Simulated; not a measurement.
Take HgTe in the zinc blende structure (space group F-43m, No. 216; a = 6.651 Å) as the base. Axes: x, y, z lie along the cube axes.

The values are results of PBE, no spin-orbit coupling, earlier PAW set, not measurements.

For the base:

| Quantity | Result |
|---|---|
| Shortest interatomic distance | 2.880 Å |

It is then changed as follows: a pure shear with ε_xz = ε_zx = 0.0080, atoms relaxed at fixed cell.

### Question
What happens to the shortest interatomic distance?

### Answer
The shortest interatomic distance falls by 0.003 Å to 2.877 Å.

### Question
How does this affect the valley order?

### Answer
The valley order (the lowest conduction-band minima on the path, energy above the VBM, named in the base's zone) amounts to Γ 0.01 eV; L along [11-1] 0.62 eV; L along [1-11] 0.74 eV.

With Hg and Te present, leaving out spin-orbit coupling can change the band edges. The cells carry an imposed strain or load. Whether these cells are dynamically stable was not tested. All final runs are without spin polarisation.
